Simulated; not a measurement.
# Cu-slab (2×2) on TiB2(0001), Ti-ended-slab (√3×√3), started at antiparallel, no shift (layers strained to one cell); the local minimum reached from a spacing of 2.6 Å, and another start can end elsewhere

Level of theory: PBE+D3(BJ) (plane waves to 420 eV, PAW). No spin–orbit coupling; the runs are not spin-polarised. Its k-point mesh 7×7×1, Fermi–Dirac width 0.05 eV. A dipole correction is on.

| Property | Value |
|---|---|
| gap between facing atomic planes | 2.19 Å |
| step of the vacuum level across the stack (top less bottom) | -0.01 eV |
| in-plane strain of Cu-slab against the same thin slab relaxed alone | +4.0 % |
| interaction energy of the frozen layers | -301.2 meV/Å² |
| interaction energy without the D3 term at this geometry | -204.3 meV/Å² |
| work functions of the lower and upper faces | 4.70 and 4.69 eV |

```
Cu16Ti9B12
1.0
    5.17572     0.00000     0.00000
   -2.58786     4.48231     0.00000
    0.00000     0.00000    33.23100
Ti B Cu
9 12 16
Direct
  0.00000   0.00000   0.27889
  0.33333   0.66667   0.27885
  0.66667   0.33333   0.27887
  0.00000   0.00000   0.37382
  0.33333   0.66667   0.37374
  0.66667   0.33333   0.37374
  0.00000   0.00000   0.46855
  0.33333   0.66667   0.46834
  0.66667   0.33333   0.46843
  0.33333   0.33334   0.32525
  0.66666   0.00000   0.32525
  0.00000   0.66667   0.32525
  0.33333   0.00000   0.32525
  0.66666   0.66667   0.32525
  0.00000   0.33334   0.32525
  0.33330   0.33329   0.42211
  0.66671   0.00001   0.42211
  0.99999   0.66670   0.42211
  0.33330   0.00001   0.42211
  0.66671   0.66670   0.42211
  0.99999   0.33329   0.42211
  0.00000   0.00000   0.54089
  0.99924   0.49962   0.53439
  0.50038   0.00076   0.53439
  0.50038   0.49962   0.53439
  0.83010   0.66021   0.59817
  0.83010   0.16990   0.59817
  0.33333   0.66667   0.59712
  0.33979   0.16990   0.59817
  0.66667   0.83333   0.65833
  0.66667   0.33333   0.65904
  0.16667   0.83333   0.65833
  0.16667   0.33333   0.65833
  0.00000   0.00000   0.71915
  0.00000   0.50000   0.71935
  0.50000   0.00000   0.71935
  0.50000   0.50000   0.71935
```
